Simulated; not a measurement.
Substrate model: wurtzite AlN(10-10), 3x2 cell, 3 double layers, lowest double layer fixed; cell 9.3 x 10.0 Å; about 6 Å thick over the host's atoms, 24 atoms held. These are PBE-D3(BJ) (plane waves to 420 eV, PAW) values and carry that method's errors. Sampling: 1x1x1 k points. The slab states were run without spin polarisation. Slab thickness, cell and mesh are as stated and are not converged limits. Electronic energies at 0 K: ends relaxed, saddle points by climbing-image NEB or a search from the band's top, no zero-point energy. The saddle order is not shown. The ends were relaxed from one prepared geometry each.

Elementary step: Pd adatom hops from its lowest site to a neighbouring site, where it is bound to Al(61) instead of Al(49).

Relaxed start, atoms near the reaction:

```
atom    x (Å)   y (Å)  z (Å)
------  -----  ------  -----
N(0)    9.332  11.816  7.220
Al(1)   9.325  10.059  6.984
N(12)   9.334   6.820  7.229
Al(13)  9.333   5.066  6.986
N(24)   3.115  11.817  7.220
Al(25)  3.122  10.059  6.984
Al(26)  4.687  12.362  6.459
N(27)   4.679   4.328  6.372
Al(28)  4.680   9.945  4.508
N(29)   4.671  11.841  4.560
N(36)   3.114   6.819  7.229
Al(37)  3.113   5.065  6.986
Al(38)  4.630   7.450  6.434
N(39)   4.661   9.325  6.321
Al(40)  4.670   4.945  4.504
N(41)   4.676   6.842  4.576
N(48)   6.223  11.763  7.233
Al(49)  6.223   9.952  7.187
Al(50)  7.760  12.362  6.460
N(51)   7.768   4.328  6.372
Al(52)  7.767   9.945  4.509
N(53)   7.776  11.840  4.560
Al(54)  6.224   2.468  3.723
N(55)   6.224   4.363  3.665
N(60)   6.224   6.845  7.239
Al(61)  6.223   5.048  7.013
Al(62)  7.817   7.450  6.435
N(63)   7.786   9.325  6.322
Al(64)  7.777   4.945  4.504
N(65)   7.771   6.842  4.576
Al(66)  6.224   7.451  3.723
N(67)   6.224   9.341  3.654
Pd(a0)  6.212   8.123  8.864
```

**Question.** Is there a barrier, and what are it and the reaction energy?

**Answer.** Barrier 0.46 eV forward and 0.30 eV back, reaction energy +0.16 eV.

**Question.** How long are the bonds that change, at the top of the path?

**Answer.** 
```
pair           start (Å)  top (Å)  end (Å)
-------------  ---------  -------  -------
Al(49)-Pd(a0)       2.48     3.35     4.36
Al(61)-Pd(a0)       3.59     2.92     2.38
```
